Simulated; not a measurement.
```xyz
18
Lattice="4.0631 0.0000 0.0000 -2.0315 3.5187 0.0000 0.0000 0.0000 29.0797" Properties=species:S:1:pos:R:3 pbc="T T T"
Ga     0.0000     0.0000    -0.0634
P      0.0000     0.0000     2.3262
Ga     0.0000     2.3458     3.0629
P      0.0000     2.3458     5.4538
Ga     2.0315     1.1729     6.1883
P      2.0315     1.1729     8.5792
Ga     0.0000     0.0000     9.3154
P      0.0000     0.0000    11.7078
Ga     0.0000     2.3458    12.4435
As     0.0000     2.3458    14.9303
Ga     2.0315     1.1729    15.7583
As     2.0315     1.1729    18.2422
Ga     0.0000     0.0000    19.0718
As     0.0000     0.0000    21.5567
Ga     0.0000     2.3458    22.3861
As     0.0000     2.3458    24.8705
Ga     2.0315     1.1729    25.7009
As     2.0315     1.1729    28.1825
```

Levels used, each named beside its values: PBE (plane waves to 420 eV, PAW); r2SCAN (plane waves to 500 eV, PAW); HSE06 (plane waves to 420 eV, PAW). Geometries and values that name no level are of the first. No spin–orbit coupling; PBE gaps are too small against experiment. Its k-point mesh 9×9×1, Fermi–Dirac width 0.01 eV. HSE06 ran on meshes of its own (6×6×2); its edges and gaps are taken over the mesh and over extra points off it, mostly where PBE has its edges.

### Question
This cell holds two materials in layers. Name them, and give its gap and band alignment.

### Answer
A (111) superlattice of 4 double layers of GaP and 5 of GaAs (both in the zinc blende type), in-plane lattice that of GaAs; the cell holds Ga9P4As5. Offsets are the edge of GaAs less that of GaP.
* **strain of bulk GaP held on this lattice, in plane and along the normal**: +4.36 %, then -1.65 %
* **PBE gap of the superlattice over the mesh and listed points off it**: 0.40 eV
* **slope of the mean potential energy in GaP**: -0.8 MV/cm × e
* **slope of the mean potential energy in GaAs**: +0.6 MV/cm × e
* **r2SCAN gap of the superlattice over the mesh and listed points off it**: 0.85 eV
* **valence offset, GaAs less GaP (PBE)**: +0.22 eV
* **conduction offset, GaAs less GaP (PBE)**: -0.31 eV
* **alignment (PBE)**: type I (straddling)
* **valence offset, GaAs less GaP (HSE06 edges on the PBE line-up)**: +0.23 eV
* **conduction offset, GaAs less GaP (HSE06 edges on the PBE line-up)**: -0.18 eV
* **alignment (HSE06 edges on the PBE line-up)**: type I (straddling)
